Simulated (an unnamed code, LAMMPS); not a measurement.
Amorphous carbon, 1000 atoms, cooled at 50 K/ps under 10 GPa

Cell 20.85 × 20.85 × 20.85 Å, C1000, 1000 atoms. Prepared with LCBOP (C.lcbop) (LAMMPS): heated to 4700 K at 1.8 g/cm3, cooled to 500 K at 50 K/ps under 10 GPa, released and minimised. 

Calculation: PBE, support functions at accuracy medium on the grid of 420 eV (PAW; the unnamed code).

Basis: localised support functions (accuracy medium) on a full density matrix. k-points: zone centre alone; occupations: Fermi-Dirac, 0.050 eV; spin polarisation not allowed. No spin-orbit coupling.

Geometry partly relaxed: the largest remaining force component is 1.302 eV/Å.

The energy over the perfect crystal(s), per atom is 0.697 eV/atom. The electronic character of the cell comes out as no gap resolved at this smearing. The coordination (neighbours within 1.679 Å) is 2.7 % 2-fold, 92.2 % 3-fold, 5.1 % 4-fold and the C-C bonds, mean ± spread comes out as 1.452 ± 0.057 Å. The bond angles, mean ± spread is 118.3° ± 12.4° and the pressure is 2.37 GPa. The cost of the final run comes out as roughly 100 core-minutes, 18 SCF iterations, 17 GiB.
